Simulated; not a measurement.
A structure of (Hf,La)(O,F)O alloy cell Hf3LaFO7 (polar orthorhombic (Pca2_1) start) off equilibrium:

```yaml
crystal:
  lattice:
    - [0.07961, 5.23107, 5.28717]
    - [-0.05605, -5.27626, 5.33204]
    - [5.31420, -5.18307, 0.03458]
  atoms:
    - { symbol: La, position: [0.23748, 0.99079, 0.99152] }
    - { symbol: Hf, position: [0.77421, 0.45975, 0.03500] }
    - { symbol: Hf, position: [0.24243, 0.49546, 0.98394] }
    - { symbol: Hf, position: [0.70680, 0.04242, 0.96197] }
    - { symbol: Hf, position: [0.73963, 0.99845, 0.47506] }
    - { symbol: Hf, position: [0.23629, 0.47439, 0.47603] }
    - { symbol: Hf, position: [0.74313, 0.51186, 0.51819] }
    - { symbol: La, position: [0.24478, 0.96938, 0.50500] }
    - { symbol: O, position: [0.41640, 0.06041, 0.30586] }
    - { symbol: O, position: [0.92269, 0.45902, 0.38384] }
    - { symbol: O, position: [0.26143, 0.60062, 0.66545] }
    - { symbol: O, position: [0.77737, 0.11041, 0.69198] }
    - { symbol: O, position: [0.56476, 0.37619, 0.15185] }
    - { symbol: F, position: [0.03287, 0.83126, 0.18080] }
    - { symbol: O, position: [0.05350, 0.34381, 0.84176] }
    - { symbol: F, position: [0.62064, 0.78216, 0.89548] }
    - { symbol: O, position: [0.76398, 0.67962, 0.69199] }
    - { symbol: O, position: [0.36843, 0.14490, 0.72706] }
    - { symbol: O, position: [0.86426, 0.10965, 0.24355] }
    - { symbol: O, position: [0.39205, 0.58272, 0.29097] }
    - { symbol: O, position: [0.10134, 0.82737, 0.76700] }
    - { symbol: O, position: [0.62997, 0.36717, 0.77754] }
    - { symbol: O, position: [0.65552, 0.84053, 0.24057] }
    - { symbol: O, position: [0.10204, 0.39364, 0.19762] }
```

Level of theory: PBE (plane waves to 420 eV, PAW). Scalar-relativistic, without spin–orbit coupling. Its k-point mesh 4×4×4, Fermi–Dirac width 0.01 eV.

Question: What forces act on the atoms (eV/Å, in the order given), and what is the pressure?

Answer: 
| atom | Fx | Fy | Fz |
|---|---|---|---|
| La1 | -0.131 | 0.055 | -0.094 |
| Hf2 | -0.158 | 0.008 | -0.041 |
| Hf3 | 0.215 | 0.147 | -0.017 |
| Hf4 | -0.250 | 0.111 | 0.034 |
| Hf5 | -0.119 | -0.020 | 0.077 |
| Hf6 | 0.120 | 0.229 | -0.159 |
| Hf7 | -0.012 | -0.004 | -0.378 |
| La8 | -0.108 | -0.005 | -0.131 |
| O9 | -0.086 | -0.122 | -0.149 |
| O10 | -0.052 | 0.109 | 0.048 |
| O11 | 0.090 | -0.130 | 0.268 |
| O12 | -0.027 | -0.112 | 0.081 |
| O13 | 0.174 | -0.038 | 0.052 |
| F14 | 0.095 | -0.034 | 0.149 |
| O15 | 0.056 | 0.173 | -0.203 |
| F16 | 0.054 | -0.146 | 0.059 |
| O17 | 0.107 | -0.095 | -0.072 |
| O18 | 0.086 | -0.042 | -0.008 |
| O19 | 0.092 | 0.077 | 0.145 |
| O20 | -0.069 | 0.018 | 0.140 |
| O21 | -0.045 | -0.113 | 0.202 |
| O22 | -0.056 | -0.002 | -0.169 |
| O23 | -0.041 | -0.066 | 0.065 |
| O24 | 0.064 | 0.003 | 0.102 |

Pressure: 2.30 GPa.
